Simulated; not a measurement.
Input and output of a self-consistent single point for CdI2 (P-3m1, 12 atoms in the cell) (unnamed code).

Method of the run: LDA (PW92) with spin-orbit coupling, PAW files made with PBE (plane waves; the unnamed code).

```
CdI2
1.0
    4.22194     0.00000     0.00000
   -2.11097     3.65630     0.00000
    0.00000     0.00000    28.67038
Cd I
4 8
Direct
  0.00000   0.00000   0.00000
  0.66667   0.33333   0.74995
  0.33333   0.66667   0.25005
  0.00000   0.00000   0.50000
  0.00000   0.00000   0.30917
  0.00000   0.00000   0.69083
  0.66667   0.33333   0.44110
  0.33333   0.66667   0.55890
  0.33333   0.66667   0.80913
  0.66667   0.33333   0.19087
  0.66667   0.33333   0.94110
  0.33333   0.66667   0.05890
```

Reference input (self-consistent single point, DFT, PBE, plane waves, PAW files): basis.ecutwfc = 420 eV; kpoints.mp_grid.grid = 5 5 1; hamiltonian.xc = pbe; hamiltonian.pseudopotentials = {kind: paw} (the program's default PAW files); scf.occupations.method = fixed. This run's input differs from it in these lines:

Unnamed-code input:
```diff
@@ -24,4 +24,7 @@
 hamiltonian:
-  xc: pbe
-  pseudopotentials: { paw: { folder: ./paw }, kind: paw }
+  xc: lda
+  pseudopotentials: { paw: { folder: ./paw }, kind: paw_fr }
+magnetization:
+  noncollinear: true
+  spin_orbit: true
 scf:
```

Output, abridged:

```
SCF iter   1: F=—  HF=-91370.104375 eV  |F-HF|=—  |Δ(HF+E_count)|=         —  Δρ=5.91e-2  dr2=3.71e1  dr2_m=0.00e0 (ungated)  ethr=3.10e-3  |M|=0.00e0 ∫|m|=0.00e0 μB  |m|>n=0.0e0 m-floor=0.0e0 τ_xc=0.0e0  β_m=0.30  ⟨swp⟩=6.0  Hψ=2371  notcnv=0  defer=182
all-band conjugate gradients solve this SCF's bands
preconditioner: auto → Resta (q_TF=auto, 2.421 Å⁻¹)
spin=Noncollinear: Resta preconditioning applied to the charge; magnetization (m_x, m_y, m_z) channels mix plain (no charge-response kernel on spin).
   [... lines left out ...]
SCF iter   9: F=—  HF=-91359.371902 eV  |F-HF|=—  |Δ(HF+E_count)|=   5.04e-7  Δρ=4.80e-6  dr2=3.23e-7  dr2_m=0.00e0 (ungated)  ethr=2.82e-9  |M|=0.00e0 ∫|m|=0.00e0 μB  |m|>n=0.0e0 m-floor=0.0e0 τ_xc=0.0e0  β_m=0.80  ⟨swp⟩=2.2  Hψ=767  notcnv=0  defer=196
SCF iter  10: F=-91359.371902 eV  HF=-91359.371902 eV  |F-HF|=1.41e-8  |Δ(HF+E_count)|=   1.32e-7  Δρ=2.20e-6  dr2=3.23e-8  dr2_m=0.00e0 (ungated)  ethr=4.63e-11  |M|=0.00e0 ∫|m|=0.00e0 μB  |m|>n=0.0e0 m-floor=0.0e0 τ_xc=0.0e0  ⟨swp⟩=19.2  Hψ=4305  notcnv=0
SCF 1 converged in 10 iterations: F = -91359.371902 eV  dr2 = 3.23e-8
Magnetization: |M| = 0.0000 μB,  M = (+0.0000, +0.0000, +0.0000) μB
Absolute magnetization: 0.0000 μB (∫|m|)
  site 0: m = (+0.0000, +0.0000, +0.0000) μB, |m| = 0.0000 μB  (R = 1.22 Å)
  site 1: m = (+0.0000, +0.0000, +0.0000) μB, |m| = 0.0000 μB  (R = 1.22 Å)
  site 2: m = (+0.0000, +0.0000, +0.0000) μB, |m| = 0.0000 μB  (R = 1.22 Å)
  site 3: m = (+0.0000, +0.0000, +0.0000) μB, |m| = 0.0000 μB  (R = 1.22 Å)
  site 4: m = (+0.0000, +0.0000, +0.0000) μB, |m| = 0.0000 μB  (R = 1.22 Å)
  site 5: m = (+0.0000, +0.0000, +0.0000) μB, |m| = 0.0000 μB  (R = 1.22 Å)
  site 6: m = (+0.0000, +0.0000, +0.0000) μB, |m| = 0.0000 μB  (R = 1.22 Å)
  site 7: m = (+0.0000, +0.0000, +0.0000) μB, |m| = 0.0000 μB  (R = 1.22 Å)
   [... lines left out ...]
Free energy (F): -91359.371902 eV
Fermi energy:    5.951677 eV
   [... lines left out ...]
  atom  12  I     -0.00000000     0.00000000    -0.04123340
--- Stress (GPa, compression-positive) ---
       -1.113561       0.000000      -0.000000
        0.000000      -1.113561      -0.000000
       -0.000000      -0.000000      -1.174948
  P = ⅓ Tr σ = -1.1340 GPa (-11.340 kbar)
  The stress holds the Pulay correction. Without it, at fixed plane waves, as pw.x and ABINIT print it: P = -1.1738 GPa
```

The run converged in 10 iterations. Against the reference run the pressure goes from 2.31 to -1.13 GPa, the largest force goes from 0.353 to 0.081 eV/Å and the gap on the mesh goes from 2.540 to 2.002 eV.

The starting cell comes from a database of computed structures (which also holds hypothetical and non-ambient phases and stackings), without a prior relaxation at this level. Its lattice was rescaled by a random factor within 2.5 % of one. The unnamed code's pressure includes its estimate of the finite-basis (Pulay) stress.

Cost on one core of a shared machine: roughly 80 s.
